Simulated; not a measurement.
Base system: Ag in the fcc (Cu type) structure (space group Fm-3m, No. 225; a = 4.149 Å; relaxed with 0.1 eV smearing). Axes: x, y, z lie along the cube axes.

Calculations: PBE/PAW, scalar-relativistic without spin-orbit coupling, earlier PAW set.

A first run, uniaxial strain ε_xx = −1.43 %, gives secant values C11 ≈ 110 GPa and C12 ≈ 86 GPa from its stress. A second run applies biaxial strain −1.12 %, plane normal [001], relaxed out of plane.

What does linear elasticity predict for −ε⊥/ε∥ in the second run, and what does the run give?

Linear elasticity: 2 C12/C11 = 1.56. The run gives 1.47; any difference comes from nonlinear terms at these strains and numerical noise.

No phonon test of stability was made.
